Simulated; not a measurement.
```yaml
crystal:
  lattice:
    - [15.50000, 0.00000, 0.00000]
    - [0.00000, 17.50000, 0.00000]
    - [0.00000, 0.00000, 4.25483]
  atoms:
    - { symbol: W, position: [0.37544, 0.32182, 0.50000] }
    - { symbol: W, position: [0.35616, 0.40837, 0.00000] }
    - { symbol: W, position: [0.35462, 0.50000, 0.50000] }
    - { symbol: W, position: [0.35616, 0.59163, 0.00000] }
    - { symbol: W, position: [0.37544, 0.67818, 0.50000] }
    - { symbol: W, position: [0.50000, 0.32060, 0.00000] }
    - { symbol: W, position: [0.50000, 0.41061, 0.50000] }
    - { symbol: W, position: [0.50000, 0.50000, 0.00000] }
    - { symbol: W, position: [0.50000, 0.58939, 0.50000] }
    - { symbol: W, position: [0.50000, 0.67940, 0.00000] }
    - { symbol: W, position: [0.62456, 0.32182, 0.50000] }
    - { symbol: W, position: [0.64384, 0.40837, 0.00000] }
    - { symbol: W, position: [0.64538, 0.50000, 0.50000] }
    - { symbol: W, position: [0.64384, 0.59163, 0.00000] }
    - { symbol: W, position: [0.62456, 0.67818, 0.50000] }
```

Level of theory: PBE (plane waves to 420 eV, PAW). Mesh 1×1×14. No spin polarisation, so a magnetic state wasn't tested. Isolated but for its images some 11 Å away. A model structure. It keeps the symmetry and period of its start, so it need not be a minimum against all distortions. Values not marked SOC lack spin–orbit coupling. Buckling under compression is shut out by symmetry and the short period.

### Question
Say what this body is, and give its properties.

### Answer
Bare W wire along [110], 15 atoms a period. An idealised model, cut from the bulk lattice.
```
Item                                                                                                                 Value
--------------------------------------------------------------------  ----------------------------------------------------
largest distance between nuclei across the axis                                                                     7.33 Å
energy over the bulk W                                                                                      +1802 meV/atom
PBE gap                                                                                               none (under 0.01 eV)
crossings of the Fermi level between Γ and the zone edge (49 points)  8, each for both spins (ideal conductance 8 × 2e²/h)
axial stiffness dF/dε                                                                                               103 nN
```
